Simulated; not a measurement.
Take Fe2O3 in the corundum structure (space group R-3c, No. 167; held in a low-spin ferromagnetic state with about 0.9 μB per Fe, not the real ground state) as the base.

```cif
data_Fe12O18
_chemical_formula_sum 'Fe12 O18'
_space_group_name_H-M_alt 'R-3c :H'
_space_group_IT_number 167
_space_group_name_Hall '-R 3 2"c'
_cell_length_a 4.77364
_cell_length_b 4.77364
_cell_length_c 13.31166
_cell_angle_alpha 90.000
_cell_angle_beta 90.000
_cell_angle_gamma 120.000
loop_
_atom_site_label
_atom_site_type_symbol
_atom_site_symmetry_multiplicity
_atom_site_Wyckoff_symbol
_atom_site_fract_x
_atom_site_fract_y
_atom_site_fract_z
_atom_site_occupancy
Fe1 Fe 12 c 0.00000 0.00000 0.15449 1
O1 O 18 e 0.31312 0.31312 0.25000 1
```
(The calculation used a cell of 10 atoms; values per cell refer to that cell.)

The values are results of PBE/PAW, scalar-relativistic without spin-orbit coupling, earlier PAW set, not measurements.

One change was made to it. Results:

The lattice parameter a shrinks by 0.043 Å (4.774 Å → 4.731 Å); the largest site moment hardly moves (0.86 μB against 0.85 μB).

Q: Which of these changes matches the shifts?
A) pressure 7 GPa
B) pressure 30 GPa
C) pressure 75 GPa
D) pressure 50 GPa
E) pressure 100 GPa

A: A, pressure 7 GPa. For comparison, the lattice parameter a in the other runs: pressure 50 GPa gives 4.542 Å; pressure 100 GPa gives 4.389 Å; pressure 75 GPa gives 4.461 Å; pressure 30 GPa gives 4.619 Å.

Load acts through the strain it causes; cell and atoms are relaxed under it. No phonon test of stability was made. No other phases were tried under pressure. No Hubbard U is applied and the magnetic state is the run's own (Fe2O3 ferromagnetic); antiferromagnetic orders, some of which fit in the same 10-atom cell, are not shown here and can change the lattice parameters, moments and gap. In its common phase, real Fe2O3 is a high-spin antiferromagnetic insulator at low temperature, with much larger moments and a larger cell than this low-spin metal.
